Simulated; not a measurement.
The parent structure is SiC (space group P6_3mc, No. 186; a = 3.0781 Å, c = 10.0762 Å).

It is then changed as follows: a hydrostatic pressure of 4.2 GPa.

Levels (PAW, earlier PAW set): PBEsol (420 eV, no spin-orbit coupling); r2SCAN (500 eV, without spin-orbit coupling); HSE06 (420 eV, no spin-orbit coupling); PBEsol+SOC (420 eV, with spin-orbit coupling).

One geometry, relaxed with PBEsol, under each level:

The valence-band top lists the three highest levels at Γ (Kramers pairs under SOC), from the VBM.

```json
[
 {"level": "PBEsol", "band gap": "2.12 eV", "lowest conduction level above the VBM at special points": "M 2.12 eV; L 2.55 eV; H 3.12 eV; K 3.87 eV", "valence-band top at Γ": "0.00, 0.00, -0.05 eV", "pressure": "4.20 GPa"},
 {"level": "r2SCAN", "band gap": "2.61 eV", "lowest conduction level above the VBM at special points": "M 2.61 eV; L 3.06 eV; H 3.68 eV; K 4.43 eV", "valence-band top at Γ": "–", "pressure": "4.28 GPa"},
 {"level": "HSE06", "band gap": "3.15 eV", "lowest conduction level above the VBM at special points": "M 3.15 eV; L 3.60 eV; H 4.22 eV; Γ 6.44 eV", "valence-band top at Γ": "–", "pressure": "–"},
 {"level": "PBEsol+SOC", "band gap": "2.12 eV", "lowest conduction level above the VBM at special points": "M 2.12 eV; L 2.54 eV; H 3.12 eV; K 3.86 eV", "valence-band top at Γ": "0.00, -0.01, -0.06 eV", "pressure": "4.20 GPa"}
]
```

Single points use the geometry relaxed with PBEsol. Their cutoffs differ, which shifts pressures a little. HSE06 gaps are upper bounds (no full band path). Differences between runs with and without spin-orbit coupling are approximate. Load acts through the strain it causes; cell and atoms are relaxed under it. No phonon test of stability was made.
